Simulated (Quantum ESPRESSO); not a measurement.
Quantum ESPRESSO run on MoPt₂ (Imm2, 3 atoms in the cell): self-consistent single point

Method of the run: PBEsol, GBRV 1.5 ultrasoft (PBESOL) pseudopotentials (plane waves; Quantum ESPRESSO).

Input as run:

```fortran
&control
    calculation = 'scf',
    prefix = 'pwscf',
    outdir = './work',
    pseudo_dir = './',
    verbosity = 'high',
    tprnfor = .true.,
    tstress = .true.,
/
&system
    ibrav = 0,
    nat = 3,
    ntyp = 2,
    ecutwfc = 40,
    ecutrho = 320,
    occupations = 'smearing',
    smearing = 'gauss',
    degauss = 0.0073499,
/
&electrons
    conv_thr = 1.0e-11,
/
ATOMIC_SPECIES
Mo    95.9500  mo_pbesol_v1.uspp.F.UPF
Pt   195.0840  pt_pbesol_v1.4.uspp.F.UPF
ATOMIC_POSITIONS angstrom
Mo    0.000000000    0.000000000    0.050001886
Pt    0.000000000    0.000000000    5.541896584
Pt    0.000000000    0.000000000    2.812637416
K_POINTS automatic
7 7 7  0 0 0
CELL_PARAMETERS bohr
  -2.618487666     3.764296646     7.893890579
   2.618487666    -3.764296646     7.893890579
   2.618487666     3.764296646    -7.893890579
```

Log, with long lists cut:

```
     Message from routine setup:
     using ibrav=0 with symmetry is DISCOURAGED, use correct ibrav instead
     G-vector sticks info
     --------------------
     sticks:   dense  smooth     PW     G-vecs:    dense   smooth      PW
     Sum        1827     925    313                29987    10655    2153

     bravais-lattice index     =            0
     lattice parameter (alat)  =       9.1291  a.u.
     unit-cell volume          =     311.2329 (a.u.)^3
     number of atoms/cell      =            3
     number of atomic types    =            2
     number of electrons       =        46.00
     number of Kohn-Sham states=           28
     kinetic-energy cutoff     =      40.0000  Ry
     charge density cutoff     =     320.0000  Ry
     scf convergence threshold =      1.0E-11
     mixing beta               =       0.7000
     number of iterations used =            8  plain     mixing
     Exchange-correlation= SLA  PW   PSX  PSC
                           (   1   4  10   8   0   0   0)

     crystal axes: (cart. coord. in units of alat)
               a(1) = (  -0.286830   0.412342   0.864698 )
               a(2) = (   0.286830  -0.412342   0.864698 )
               a(3) = (   0.286830   0.412342  -0.864698 )

     reciprocal axes: (cart. coord. in units 2 pi/alat)
               b(1) = (  0.000000  1.212586  0.578236 )
               b(2) = (  1.743195  0.000000  0.578236 )
               b(3) = (  1.743195  1.212586  0.000000 )

     ./mo_pbesol_v1.uspp.F.UPF
     Pseudo is Ultrasoft + core correction, Zval = 14.0
     Using radial grid of  889 points,  6 beta functions with:
     Q(r) pseudized with  6 coefficients,  rinner =    1.000   1.000   1.000
                                                       1.000   1.000

     ./pt_pbesol_v1.4.uspp.F.UPF
     Pseudo is Ultrasoft + core correction, Zval = 16.0
     Using radial grid of  985 points,  6 beta functions with:
     Q(r) pseudized with  8 coefficients,  rinner =    1.300   1.300   1.300
                                                       1.300   1.300

     atomic species   valence    mass     pseudopotential
     Mo               14.00    95.95000     Mo( 1.00)
     Pt               16.00   195.08400     Pt( 1.00)

      4 Sym. Ops. (no inversion) found

   Cartesian axes

     site n.     atom                  positions (alat units)
         1        Mo     tau(   1) = (   0.0000000   0.0000000   0.0103504  )
         2        Pt     tau(   2) = (   0.0000000   0.0000000   1.1471779  )
         3        Pt     tau(   3) = (   0.0000000   0.0000000   0.5822186  )

   Crystallographic axes

     site n.     atom                  positions (cryst. coord.)
         1        Mo     tau(   1) = (  0.0059850  0.0059850  0.0000000  )
         2        Pt     tau(   2) = (  0.6633400  0.6633400  0.0000000  )
         3        Pt     tau(   3) = (  0.3366600  0.3366600  0.0000000  )

     number of k points=    64  Gaussian smearing, width (Ry)=  0.0073
                       cart. coord. in units 2pi/alat
        k(    1) = (   0.0000000   0.0000000   0.0000000), wk =   0.0058309
        k(    2) = (   0.2490279   0.1732266   0.0000000), wk =   0.0233236
        k(    3) = (   0.4980557   0.3464533   0.0000000), wk =   0.0233236
   [... 61 lines left out ...]

     Dense  grid:    29987 G-vectors     FFT dimensions: (  54,  54,  54)

     Smooth grid:    10655 G-vectors     FFT dimensions: (  40,  40,  40)

     Initial potential from superposition of free atoms

     starting charge      44.9990, renormalised to      46.0000

     negative rho (up, down):  3.699E-01 0.000E+00

     Self-consistent Calculation

     iteration #  1     ecut=    40.00 Ry     beta= 0.70
     Davidson diagonalization with overlap

---- Real-time Memory Report at c_bands before calling an iterative solver
           141 MiB given to the printing process from OS
            69 MiB allocation reported by mallinfo(arena+hblkhd)
------------------
     ethr =  1.00E-02,  avg # of iterations =  2.0

     negative rho (up, down):  3.261E-01 0.000E+00

     total energy              =    -556.74271167 Ry
     estimated scf accuracy    <       5.70372930 Ry

     iteration #  2     ecut=    40.00 Ry     beta= 0.70
     Davidson diagonalization with overlap

---- Real-time Memory Report at c_bands before calling an iterative solver
           189 MiB given to the printing process from OS
            80 MiB allocation reported by mallinfo(arena+hblkhd)
------------------
     ethr =  1.00E-02,  avg # of iterations =  3.7

     negative rho (up, down):  3.385E-01 0.000E+00

     total energy              =    -559.15327738 Ry
     estimated scf accuracy    <      20.73989462 Ry

     iteration #  3     ecut=    40.00 Ry     beta= 0.70
     Davidson diagonalization with overlap

---- Real-time Memory Report at c_bands before calling an iterative solver
           189 MiB given to the printing process from OS
            80 MiB allocation reported by mallinfo(arena+hblkhd)
------------------
     ethr =  1.00E-02,  avg # of iterations =  3.4

     negative rho (up, down):  3.434E-01 0.000E+00

     total energy              =    -560.12034832 Ry
     estimated scf accuracy    <       1.82865589 Ry

   [... 10 blocks of this kind left out ...]

     iteration # 14     ecut=    40.00 Ry     beta= 0.70
     Davidson diagonalization with overlap

---- Real-time Memory Report at c_bands before calling an iterative solver
           191 MiB given to the printing process from OS
            83 MiB allocation reported by mallinfo(arena+hblkhd)
------------------
     ethr =  7.82E-13,  avg # of iterations =  2.3

     negative rho (up, down):  3.436E-01 0.000E+00

     total energy              =    -560.52580439 Ry
     estimated scf accuracy    <          3.9E-10 Ry

     iteration # 15     ecut=    40.00 Ry     beta= 0.70
     Davidson diagonalization with overlap

---- Real-time Memory Report at c_bands before calling an iterative solver
           191 MiB given to the printing process from OS
            83 MiB allocation reported by mallinfo(arena+hblkhd)
------------------
     ethr =  7.82E-13,  avg # of iterations =  1.9

     negative rho (up, down):  3.436E-01 0.000E+00

     End of self-consistent calculation

          k = 0.0000 0.0000 0.0000 (  1337 PWs)   bands (ev):

   -39.4015 -31.2207 -31.1739 -30.9964 -30.9931 -30.9435 -30.8665 -13.5301
   -13.4830 -12.9763  12.3922  15.9700  16.7592  17.2101  17.4482  17.9633
    18.2355  18.5382  19.1860  19.8118  20.0197  20.0787  20.9477  21.2397
    23.0447  23.9589  26.1277  28.4209

     occupation numbers
     1.0000   1.0000   1.0000   1.0000   1.0000   1.0000   1.0000   1.0000
     1.0000   1.0000   1.0000   1.0000   1.0000   1.0000   1.0000   1.0000
     1.0000   1.0000   1.0000   1.0000   1.0000   1.0000   1.0000   1.0000
     0.0000   0.0000   0.0000   0.0000

          k = 0.2490 0.1732 0.0000 (  1330 PWs)   bands (ev):

   -39.3841 -31.2165 -31.1602 -31.0122 -31.0026 -30.9647 -30.9149 -13.5114
   -13.4708 -13.1364  13.1764  16.4698  16.9912  17.0547  17.1245  17.8972
    17.9335  18.3935  19.1489  19.3977  20.0385  20.0948  21.4029  21.7248
    22.7391  23.8435  27.4924  28.7135

     occupation numbers
     1.0000   1.0000   1.0000   1.0000   1.0000   1.0000   1.0000   1.0000
     1.0000   1.0000   1.0000   1.0000   1.0000   1.0000   1.0000   1.0000
     1.0000   1.0000   1.0000   1.0000   1.0000   1.0000   1.0000   1.0000
     0.0000   0.0000   0.0000   0.0000

   [... 62 blocks of this kind left out ...]

     the Fermi energy is    22.0643 ev

!    total energy              =    -560.52580439 Ry
     estimated scf accuracy    <          3.5E-12 Ry
     smearing contrib. (-TS)   =      -0.00110881 Ry
     internal energy E=F+TS    =    -560.52469558 Ry

     The total energy is F=E-TS. E is the sum of the following terms:
     one-electron contribution =     -61.56485167 Ry
     hartree contribution      =      67.80817801 Ry
     xc contribution           =    -132.50051649 Ry
     ewald contribution        =    -434.26750543 Ry

     convergence has been achieved in  15 iterations

     negative rho (up, down):  3.436E-01 0.000E+00

     Forces acting on atoms (cartesian axes, Ry/au):

     atom    1 type  1   force =     0.00000000    0.00000000   -0.01226227
     atom    2 type  2   force =     0.00000000    0.00000000    0.00564015
     atom    3 type  2   force =     0.00000000   -0.00000000    0.00662213

     Total force =     0.015034     Total SCF correction =     0.000007

     negative rho (up, down):  3.436E-01 0.000E+00
          total   stress  (Ry/bohr**3)                   (kbar)     P=     -102.01
  -0.00056080   0.00000000   0.00000000          -82.50        0.00        0.00
   0.00000000  -0.00079745   0.00000000            0.00     -117.31        0.00
   0.00000000   0.00000000  -0.00072205            0.00        0.00     -106.22

   JOB DONE.
```

The run converged in 15 iterations.

The starting cell comes from a database of computed structures (which also holds hypothetical and non-ambient phases and stackings), without a prior relaxation at this level. Its lattice was rescaled by up to half a per cent. One atom was moved a little off its site on purpose. Spin polarisation is off. With a pressure of about -10 GPa the cell is away from its equilibrium volume at this level.

Cost on one core of a shared machine: roughly 2 min.
